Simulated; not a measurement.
Structure of amorphous Ti₁₇Al₁₄C₁₇O₃ (periodic cell):

```yaml
crystal:
  lattice:
    - [8.55120, 0.00000, 0.00000]
    - [0.00000, 8.55120, 0.00000]
    - [0.00000, 0.00000, 8.55120]
  atoms:
    - { symbol: Ti, position: [0.24071, 0.29876, 0.56057] }
    - { symbol: Ti, position: [0.97139, 0.75025, 0.31595] }
    - { symbol: Ti, position: [0.45753, 0.52057, 0.95543] }
    - { symbol: Ti, position: [0.72828, 0.70645, 0.09056] }
    - { symbol: Ti, position: [0.13074, 0.37250, 0.02524] }
    - { symbol: Ti, position: [0.13908, 0.12105, 0.28816] }
    - { symbol: Ti, position: [0.42240, 0.29554, 0.22812] }
    - { symbol: Ti, position: [0.89512, 0.02012, 0.08114] }
    - { symbol: Ti, position: [0.54107, 0.33649, 0.69621] }
    - { symbol: Ti, position: [0.08748, 0.57080, 0.72987] }
    - { symbol: Ti, position: [0.49955, 0.59830, 0.28719] }
    - { symbol: Ti, position: [0.20693, 0.82631, 0.57006] }
    - { symbol: Ti, position: [0.78729, 0.48201, 0.86738] }
    - { symbol: Ti, position: [0.43043, 0.03519, 0.55233] }
    - { symbol: Ti, position: [0.53115, 0.81904, 0.83587] }
    - { symbol: Ti, position: [0.92132, 0.82721, 0.81726] }
    - { symbol: Ti, position: [0.83042, 0.41048, 0.24224] }
    - { symbol: Al, position: [0.38723, 0.13350, 0.90658] }
    - { symbol: Al, position: [0.57743, 0.98268, 0.11451] }
    - { symbol: Al, position: [0.65597, 0.24666, 0.00789] }
    - { symbol: Al, position: [0.64941, 0.85878, 0.40208] }
    - { symbol: Al, position: [0.16670, 0.50545, 0.34226] }
    - { symbol: Al, position: [0.33012, 0.86977, 0.27165] }
    - { symbol: Al, position: [0.73249, 0.08773, 0.74795] }
    - { symbol: Al, position: [0.21071, 0.70896, 0.03844] }
    - { symbol: Al, position: [0.90140, 0.32593, 0.58304] }
    - { symbol: Al, position: [0.78322, 0.61190, 0.57137] }
    - { symbol: Al, position: [0.69073, 0.17387, 0.40700] }
    - { symbol: Al, position: [0.40804, 0.59419, 0.60473] }
    - { symbol: Al, position: [0.10391, 0.08585, 0.77349] }
    - { symbol: Al, position: [0.94144, 0.99268, 0.53233] }
    - { symbol: C, position: [0.74671, 0.65405, 0.33900] }
    - { symbol: C, position: [0.60262, 0.58608, 0.74401] }
    - { symbol: C, position: [0.46132, 0.41869, 0.45083] }
    - { symbol: C, position: [0.63941, 0.45836, 0.10288] }
    - { symbol: C, position: [0.46455, 0.76737, 0.08102] }
    - { symbol: C, position: [0.17598, 0.06764, 0.53120] }
    - { symbol: C, position: [0.97811, 0.77030, 0.06349] }
    - { symbol: C, position: [0.43414, 0.78448, 0.46571] }
    - { symbol: C, position: [0.97418, 0.75556, 0.57507] }
    - { symbol: C, position: [0.31361, 0.36650, 0.79873] }
    - { symbol: C, position: [0.47631, 0.25570, 0.47356] }
    - { symbol: C, position: [0.29729, 0.50382, 0.14481] }
    - { symbol: C, position: [0.23631, 0.78096, 0.81108] }
    - { symbol: C, position: [0.72595, 0.92570, 0.93037] }
    - { symbol: C, position: [0.31013, 0.93606, 0.78922] }
    - { symbol: C, position: [0.95445, 0.62575, 0.97333] }
    - { symbol: C, position: [0.14609, 0.32093, 0.79008] }
    - { symbol: O, position: [0.25949, 0.17298, 0.08177] }
    - { symbol: O, position: [0.98494, 0.24730, 0.15951] }
    - { symbol: O, position: [0.94043, 0.99016, 0.31464] }
```

Computed with PBE, scalar-relativistic without spin-orbit coupling (plane waves to 420 eV, PAW). Sampling for the pressure and levels: a 2×2×2 Γ-centred mesh; Fermi-Dirac width 0.1 eV; no spin polarisation.

A CHGNet melt-quench gave the starting glass, which DFT then relaxed. O atoms were pushed apart under 1.9 Å during the dynamics, to hinder bonds among them. The hot cell started wider than the set density and was brought back towards it in steps. It is the lowest in DFT energy of 2 quenches. It is a model cell: composition and starting density were chosen by hand, and all elements were melted together. No dispersion term was used. Its density started from a set value of 3.92 and ended at 3.83 g/cm³. The simulated quench (nominally 260 K/ps over its main leg) is rapid and tends to freeze in more defects than a deposited or slowly cooled glass has. A cell of this size samples the disorder only roughly. The volume was free in the relaxation, at fixed shape.

Task: Give the pressure and the spacing of the highest filled and lowest empty levels.

Result: 
* **Pressure on a 2×2×2 Γ-centred mesh**: 0.04 GPa
* **Largest force and stress component on that mesh (the relaxation ran on one k-point at (1/4, 1/4, 1/4))**: 0.22 eV/Å and 3.4 GPa
* **Gap on a 2×2×2 Γ-centred mesh (PBE)**: none; the highest filled level lies about 0.07 eV above the lowest empty one, so the cell is a metal
